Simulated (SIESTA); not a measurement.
Input and output of a self-consistent single point for HgSe (F-43m, 2 atoms in the cell) (SIESTA)

Method: GGA PBE, numerical atomic orbitals DZP, PseudoDojo PBE standard norm-conserving potentials (rewritten from UPF to PSML) (SIESTA 5.4.2).

Input as run:

```
# files in the folder: Hg.psml Se.psml (PseudoDojo PBE standard)
SystemName  HgSe
SystemLabel hgse

NumberOfAtoms                2
NumberOfSpecies              2
%block ChemicalSpeciesLabel
  1 80 Hg
  2 34 Se
%endblock ChemicalSpeciesLabel
LatticeConstant              1.0 Ang
%block LatticeVectors
     0.000000000    2.991056000    2.991056000
     2.991056000    0.000000000    2.991056000
     2.991056000    2.991056000    0.000000000
%endblock LatticeVectors
AtomicCoordinatesFormat      Ang
%block AtomicCoordinatesAndAtomicSpecies
     0.000000000    0.000000000    0.000000000  1
     1.495528000    1.495528000    1.495528000  2
%endblock AtomicCoordinatesAndAtomicSpecies

XC.functional                GGA
XC.authors                   PBE
PAO.BasisSize                DZP
PAO.EnergyShift              0.005 Ry
MeshCutoff                   400 Ry
%block kgrid.MonkhorstPack
    8   0   0  0.0
    0   8   0  0.0
    0   0   8  0.0
%endblock kgrid.MonkhorstPack
OccupationFunction           FD
ElectronicTemperature        232.09 K

MaxSCFIterations             150
SCF.Mixer.Method             Pulay
SCF.Mixer.Weight             0.2
SCF.Mixer.History            8
SCF.DM.Tolerance             1.0E-04
Diag.ParallelOverK           true
WriteForces                  true
```

Log, with long lists cut:

```
reinit: Reading from file input.fdf

reinit: System Name: HgSe
reinit: System Label: hgse

coor:   Atomic-coordinates input format  =     Cartesian coordinates
coor:                                          (in Angstroms)

siesta: Atomic coordinates (Bohr) and species
siesta:      0.00000   0.00000   0.00000  1        1
siesta:      2.82614   2.82614   2.82614  2        2

siesta: System type = bulk

initatomlists: Number of atoms, orbitals, and projectors:      2    37    43

siesta: ******************** Simulation parameters ****************************
redata: Spin configuration                          = none
redata: Time-Reversal Symmetry                      = T
redata: Number of Atomic Species                    =        2
redata: Mesh Cutoff                                 =   400.0000 Ry
redata: Net charge of the system                    =     0.0000 |e|
redata: Min. number of SCF Iter                     =        0
redata: Max. number of SCF Iter                     =      150
redata: SCF convergence failure will abort job
redata: SCF mix quantity                            = Hamiltonian
redata: Mix DM or H after convergence               =   F
redata: Recompute H after scf cycle                 =   F
redata: Mix DM in first SCF step                    =   T
redata: No kicks to SCF
redata: DM Mixing Weight for Kicks                  =     0.5000
redata: Require Harris convergence for SCF          =   F
redata: Harris energy tolerance for SCF             =     0.000100 eV
redata: Require DM convergence for SCF              =   T
redata: DM tolerance for SCF                        =     0.000100
redata: Require EDM convergence for SCF             =   F
redata: EDM tolerance for SCF                       =     0.001000 eV
redata: Require H convergence for SCF               =   T
redata: Hamiltonian tolerance for SCF               =     0.001000 eV
redata: Require (free) Energy convergence for SCF   =   F
redata: (free) Energy tolerance for SCF             =     0.000100 eV
redata: Using DFT-D3 dispersion                     =   F
redata: Using Saved Data (generic)                  =   F
redata: Method of Calculation                       = Diagonalization
redata: Electronic Temperature                      =   232.0900 K
redata: Number of TDED substeps                     =        3
redata: Dynamics option                             = Single-point calculation
redata: Save all siesta data in one NC              =   F
redata: ***********************************************************************

%block SCF.Mixers
  Pulay
%endblock SCF.Mixers

%block SCF.Mixer.Pulay
  # Mixing method
  method pulay
  variant stable

  # Mixing options
  weight 0.2000
  weight.linear 0.2000
  history 8
%endblock SCF.Mixer.Pulay

DM_history_depth set to one: no extrapolation allowed by default for geometry relaxation
Size of DM history Fstack: 1
Total number of electrons:    36.000000
Total ionic charge:    36.000000

* ProcessorY, Blocksize:    1  38

* Orbital distribution balance (max,min):    37    37

k-point displ. along   1 input, could be:     0.00    0.50
k-point displ. along   2 input, could be:     0.00    0.50
k-point displ. along   3 input, could be:     0.00    0.50
 Kpoints in:          320 . Kpoints trimmed:          296

siesta: k-grid: Number of k-points = 296
siesta: k-points from Monkhorst-Pack grid
siesta: k-cutoff (effective) =    16.920 Ang
siesta: k-point supercell and displacements
siesta: k-grid:     8     0     0      0.000
siesta: k-grid:     0     8     0      0.000
siesta: k-grid:     0     0     8      0.000

diag: Algorithm                                     = D&C
diag: Parallel over k                               =   F
diag: Use parallel 2D distribution                  =   F
diag: Parallel block-size                           = 38
diag: Parallel distribution                         =     1 x     1
diag: Used triangular part                          = Lower
diag: Absolute tolerance                            =  0.100E-15
diag: Orthogonalization factor                      =  0.100E-05
diag: Memory factor                                 =  1.0000

superc: Internal auxiliary supercell:     5 x     5 x     5  =     125
superc: Number of atoms, orbitals, and projectors:    250   4625   5375

                        Single-point calculation

superc: Internal auxiliary supercell:     5 x     5 x     5  =     125
superc: Number of atoms, orbitals, and projectors:    250   4625   5375

outcell: Unit cell vectors (Ang):
        0.000000    2.991056    2.991056
        2.991056    0.000000    2.991056
        2.991056    2.991056    0.000000

outcell: Cell vector modules (Ang)   :    4.229992    4.229992    4.229992
outcell: Cell angles (23,13,12) (deg):     60.0000     60.0000     60.0000
outcell: Cell volume (Ang**3)        :     53.5185
new_DM -- step:     1
Initializing Density Matrix...

Attempting to read DM from file... Failed...
DM filled with atomic data:

InitMesh: MESH = 48 x 48 x 48 = 110592
InitMesh: Mesh cutoff (required, used) =   400.000   533.822 Ry

stepf: Fermi-Dirac step function

        iscf     Eharris(eV)        E_KS(eV)     FreeEng(eV)     dDmax    Ef(eV) dHmax(eV)
   scf:    1    -7784.618461    -7810.810541    -7810.810993  1.075766  0.035065 31.944932
   scf:    2    -7839.996026    -7827.724601    -7827.724752  0.609557 -1.789918 13.439200
   scf:    3    -7832.412965    -7830.717793    -7830.717943  0.426412 -2.358495  2.548659
   scf:    4    -7830.036007    -7830.410614    -7830.410764  0.105196 -2.163908  5.304849
   scf:    5    -7830.915115    -7830.792375    -7830.792525  0.214457 -2.747124  0.532828
   scf:    6    -7830.798800    -7830.797146    -7830.797297  0.027798 -2.704804  0.065478
   scf:    7    -7830.797223    -7830.797207    -7830.797358  0.003285 -2.712858  0.011802
   scf:    8    -7830.797211    -7830.797210    -7830.797360  0.000555 -2.711663  0.000480
mix: Pulay -- inversion failed, > SVD [rank/size] 4 / 7
   scf:    9    -7830.797210    -7830.797210    -7830.797360  0.000018 -2.711675  0.000065

SCF Convergence by DM+H criterion
max |DM_out - DM_in|         :     0.0000183752
max |H_out - H_in|      (eV) :     0.0000649150
SCF cycle converged after 9 iterations

Using DM_out to compute the final energy and forces

siesta: E_KS(eV) =            -7830.7972

siesta: E_KS - E_eggbox =     -7830.7972

siesta: Atomic forces (eV/Ang):
     1   -0.000032   -0.000032   -0.000032
     2    0.000031    0.000031    0.000031
   Tot   -0.000001   -0.000001   -0.000001
   Max    0.000032
   Res    0.000032    sqrt( Sum f_i^2 / 3N )
   Max    0.000032    constrained

Stress tensor Voigt[x,y,z,yz,xz,xy] (kbar):      -97.56      -97.56      -97.56       -0.24       -0.24       -0.24
(Free)E + p*V (eV/cell)    -7827.5386
Target enthalpy (eV/cell)    -7830.7974

siesta: Program's energy decomposition (eV):
siesta: Ebs     =     -1297.844380
siesta: Eions   =      9444.163837
siesta: Ena     =       784.951258
siesta: Ekin    =      3438.666858
siesta: Enl     =     -1279.935187
siesta: Eso     =         0.000000
siesta: Edftu   =         0.000000
siesta: DEna    =        75.899397
siesta: DUscf   =         5.221884
siesta: DUext   =         0.000000
siesta: Ex      =     -1335.013646
siesta: Ec      =       -76.423938
siesta: Exc     =     -1411.437583
siesta: Eharris =     -7830.797210
siesta: Etot    =     -7830.797210
siesta: FreeEng =     -7830.797360

siesta: Stress tensor (static) (eV/Ang**3):
siesta:    -0.060890   -0.000148   -0.000148
siesta:    -0.000148   -0.060890   -0.000148
siesta:    -0.000148   -0.000148   -0.060890

siesta: Cell volume =         53.518462 Ang**3

siesta: Pressure (static):
siesta:                Solid            Molecule  Units
siesta:           0.00066318          0.00066317  Ry/Bohr**3
siesta:           0.06089001          0.06088913  eV/Ang**3
siesta:          97.55654946         97.55513338  kBar
```

The run converged in 9 iterations.

The starting cell has typed, rounded lattice constants, without a prior relaxation at this level. Its lattice was rescaled by a random factor within 2.5 % of one. Values carry the incompleteness of an atom-centred basis. With a pressure of about 10 GPa the cell is away from its equilibrium volume at this level. The run gives no clean gap (levels at the Fermi energy touch, overlap or are partly filled at this smearing), which alone does not show that the compound is a metal.
